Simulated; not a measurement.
The parent structure is Mo in the bcc (W type) structure (space group Im-3m, No. 229).

```xyz
1
Lattice="-1.5753 1.5753 1.5753 1.5753 -1.5753 1.5753 1.5753 1.5753 -1.5753" Properties=species:S:1:pos:R:3 pbc="T T T"
Mo     0.0000     0.0000     0.0000
```

The other end (x = 1) is Cr in the bcc (W type) structure (space group Im-3m, No. 229; non-magnetic): 11.32 Å³/atom, gap zero.

Calculations: plane-wave PAW DFT at the r2SCAN level (unnamed code 500 eV), spin-orbit coupling left out.

Before the change:

| Property | Result |
|---|---|
| Largest site moment | 0.00 μB |
| Magnetic state | not spin-polarised |

Modification: Cr replaces 75.0 % of the Mo, ordered in a cell of 4 atoms (starting symmetry P4/mmm) and fully relaxed.

Tabulated Pauling electronegativity and covalent radius: Mo 2.16, 1.54 Å; Cr 1.66, 1.39 Å.

Starting cell:

```yaml
crystal:
  lattice:
    - [0.00000, 0.00000, -2.91640]
    - [-2.91640, -2.91640, 0.00000]
    - [-2.91640, 2.91640, 0.00000]
  atoms:
    - { symbol: Cr, position: [0.00000, 0.00000, 0.00000] }
    - { symbol: Mo, position: [0.50000, 0.50000, 0.00000] }
    - { symbol: Cr, position: [0.50000, 0.00000, 0.50000] }
    - { symbol: Cr, position: [0.00000, 0.50000, 0.50000] }
```

Q: How does this affect the deviation of the volume from the linear?

A: The deviation of the volume from the linear (Vegard-type) interpolation comes out as +8.6 %. The alloy cell is magnetic while both ends were run non-magnetic, so this includes the swelling that comes with the moments and isn't an effect of mixing alone.

Q: What does the calculation give for the largest site moment after the change?

A: The largest site moment goes from zero to 2.57 μB.

Q: What happens to the magnetic state?

A: The magnetic state goes from not spin-polarised to ferrimagnetic (unequal, opposed site moments that nearly cancel, leaving 0.13 μB per cell).

r2SCAN tends to overestimate moments in itinerant magnets, so the moments and the swelling may be too large. The magnetic state is the one reached from the starting moments; the real material's order can differ, and small cells can't hold many antiferromagnetic ones. Each cell is one ordered arrangement of few atoms, which overstates ordering effects compared with a random alloy. Stability against distortions was not tested. The alloy's Cr moments were started parallel and ended smaller and partly reversed, while those of pure Cr died away; other magnetic solutions may exist. Spin-polarised in the final run: Cr3Mo; the other runs are not. Real Cr is antiferromagnetic at low temperature and ambient pressure, an order that this cell doesn't hold.
